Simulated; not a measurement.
Start of a relaxation of TiSe2 on PtS2 (PtS2 octahedral (1T); TiSe2 octahedral (1T); layers strained to one cell):

```xyz
6
Lattice="3.5413 0.0000 0.0000 -1.7707 3.0669 0.0000 0.0000 0.0000 26.6600" Properties=species:S:1:pos:R:3 pbc="T T T"
S      1.7707     1.0223     9.0000
Pt     0.0000     0.0000    10.2300
S      0.0000     2.0446    11.4600
Se     0.0000     0.0000    14.5600
Ti     0.0000     2.0446    16.1100
Se     1.7707     1.0223    17.6600
```

The numbers are results of PBE (plane waves to 420 eV, PAW), not measurements. No spin–orbit coupling; the runs are not spin-polarised. Its k-point mesh 15×15×1, Fermi–Dirac width 0.05 eV. A dipole correction is on.

Without a dispersion term the force test is met over a range of spacings. Held fixed: the whole cell; free forces relaxed under 0.012 eV/Å.

What does it relax into, and how much energy is released?

The energy falls by 0.041 eV, and the end has space group P3m1, which the start had and the run cannot lower; the largest move of an atom within the cell is 0.491 Å (S1).

```xyz
6
Lattice="3.5413 0.0000 0.0000 -1.7707 3.0669 0.0000 0.0000 0.0000 26.6600" Properties=species:S:1:pos:R:3 pbc="T T T"
S      1.7707     1.0223     8.5089
Pt     0.0000     0.0000     9.7566
S      0.0000     2.0446    11.0038
Se     0.0000     0.0000    15.0351
Ti     0.0000     2.0446    16.5832
Se     1.7707     1.0223    18.1324
```
